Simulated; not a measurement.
**CuCl₂ (C2/m, No. 12)**

The numbers are results of PBE-D4 (plane waves, PAW), not measurements.

Settings: plane-wave cutoff 500 eV, 14×14×8 k mesh (along the axes of the cell as run), Fermi–Dirac smearing 0.05 eV, spin-polarised start, scalar-relativistic PAW data made under PBE.

Cell (relaxed at this level):

Space group C2/m (No. 12); a = 6.8854 Å, b = 3.3132 Å, c = 6.5996 Å, α = γ = 90.00°, β = 119.71°

```
atom  site  symmetry       x       y       z
----  ----  --------  ------  ------  ------
Cu      2a       2/m  0.0000  0.0000  0.0000
Cl      4i         m  0.2254  0.5000  0.2386
```
(The calculation used a cell of 3 atoms; values per cell refer to that cell.)

| Item | Value |
|---|---|
| band gap | 0.06 eV (under three smearing widths, so not firm) |

Note: the magnetic order was assumed, not searched for or taken from measurement.

The computed numbers hold no vibrational or temperature effects.
